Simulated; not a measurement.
## Ti3Al, response to strain

Start from Ti₃Al (space group P6_3/mmc, No. 194; a = 5.7553 Å, c = 4.6546 Å). Axes: x lies along a and z along c of the hexagonal cell.

Strains are applied to the cell and any free atomic positions relax.

Calculations: plane-wave PAW DFT at the PBE level (unnamed code 420 eV), without spin-orbit coupling, earlier PAW set.

Candidates:
(a) isotropic strain +5.76 %
(b) uniaxial strain ε_zz = −1.49 %
(c) tensor shear ε_xy = −0.72 %

Notes on the quantities. energy relative to the base: free energy F.

Order them by energy relative to the base, lowest first.

(c) tensor shear ε_xy = −0.72 % (+0.5 meV/atom), (b) uniaxial strain ε_zz = −1.49 % (+2.7 meV/atom), (a) isotropic strain +5.76 % (+152 meV/atom)

Whether these cells are dynamically stable was not tested. The final runs are not spin-polarised.
